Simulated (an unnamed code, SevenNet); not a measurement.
# How well does each level of theory give the bulk modulus of fcc Yb?

Reference value: 16.3 GPa (measured, temperature not stated, no zero-point or thermal correction; as tabulated in doi:10.1007/BF02743909 (ytterbium under pressure), abstract).

| level (code) | value (GPa) | cell (Å³/atom) |
|---|---|---|
| SevenNet-0 | 13.4 | 40.68 |
| LDA (unnamed code) | 24.0 | 29.66 |
| PBE (unnamed code) | 19.1 | 35.65 |
| PBE+SOC (unnamed code) | 19.7 | 34.25 |
| PBEsol (unnamed code) | ? | 32.56 |
| PBEsol+SOC (unnamed code) | ? | 31.17 |
| r²SCAN (unnamed code) | ? | 35.18 |
| r²SCAN+SOC (unnamed code) | 20.0 | 34.11 |
| HSE06 (unnamed code) | 13.0 | 43.42 |

### Question
What belongs in the gaps?

### Answer

- PBEsol (unnamed code), value (GPa): 20.7
- PBEsol+SOC (unnamed code), value (GPa): 23.3
- r²SCAN (unnamed code), value (GPa): 20.3

Differences against the reference: SevenNet-0 -17.8 %, LDA +47 %, PBE +17.2 %, PBE+SOC +21 %, PBEsol +27 %, PBEsol+SOC +43 %, r²SCAN +25 %, r²SCAN+SOC +23 %, HSE06 -20 %.

The reference's temperature isn't stated, so close values are not ranked against it. Off by more than 20 %, or 28 % on the side where a correction would as a rule narrow the miss (bounds picked here): LDA (+47 %), PBEsol+SOC (+43 %), HSE06 (-20 %).

The reference isn't brought to a static lattice, while the calculations are for one, so the differences are not the levels' errors alone. A static lattice is as a rule stiffer than a warm one, by over a tenth in soft solids.  Each level is taken at its own relaxed cell. Cutoffs and k meshes differ between the levels. The unnamed code's density-functional and Hartree–Fock values are scalar-relativistic unless marked +SOC, with PAW data made under PBE.

Machine-learned potentials (SevenNet-0) are trained on DFT data: a solid inside that data is no test of them.

Differences are worked out from the printed values.
